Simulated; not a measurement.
What 2 layers does to Zn

Base system: Zn in the hcp (Mg type) structure (space group P6_3/mmc, No. 194; a = 2.6226 Å, c = 5.1887 Å). Axes: x lies along a and z along c of the hexagonal cell.

It is then changed as follows: a free-standing slab of 2 layers (2 atoms) is cut normal to the z axis, with 15 Å of vacuum and the in-plane cell held at bulk.

Method: PBE, no spin-orbit coupling. Γ-centred 20×20×1 mesh, Fermi–Dirac width 0.05 eV.

The layer's space group (with vacuum) comes out as P-3m1 (No. 164) and the shortest interatomic distance stays 262.3 pm. The band gap remains zero and the excess energy per area of both faces (slab less bulk energy over the cell's area: twice a surface energy) is 0.69 J/m² (uncertain by up to 0.05 J/m²). The thickness between the outermost nuclei comes out as 2.56 Å.

The excess energy carries the mismatch between the slab's and the bulk's meshes. No symmetry-breaking start was tried, so stability is untested.
